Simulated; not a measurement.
**Pb, pressure series**

Start from Pb in the fcc (Cu type) structure (space group Fm-3m, No. 225; a = 4.9909 Å).

Cell and atoms are relaxed at each pressure.

Level of theory: r2SCAN (PAW; 500 eV plane waves; without spin-orbit coupling).

| variant | density | shortest interatomic distance |
|---|---|---|
| base | 11.07 g/cm³ | 3.529 Å |
| pressure −2 GPa | 10.54 g/cm³ | 3.588 Å |
| pressure −1 GPa | 10.82 g/cm³ | 3.556 Å |
| pressure 1.8 GPa | 11.48 g/cm³ | 3.487 Å |
| pressure 4.2 GPa | [?] | [?] |
| pressure 9 GPa | 12.75 g/cm³ | 3.367 Å |
| pressure 18 GPa | 13.92 g/cm³ | 3.270 Å |
| pressure 30 GPa | 15.15 g/cm³ | 3.179 Å |
| pressure 45 GPa | 16.36 g/cm³ | 3.099 Å |
| pressure 60 GPa | 17.35 g/cm³ | 3.038 Å |

**Question.** Fill in the withheld entries from the trend.

**Answer.** 
- pressure 4.2 GPa, density: 11.95 g/cm³
- pressure 4.2 GPa, shortest interatomic distance: 3.440 Å

Load acts through the strain it causes; cell and atoms are relaxed under it. Whether these cells are dynamically stable was not tested. Measured, Pb leaves this structure (for hcp) near 14 GPa (room temperature; as listed in arXiv:1906.07825).
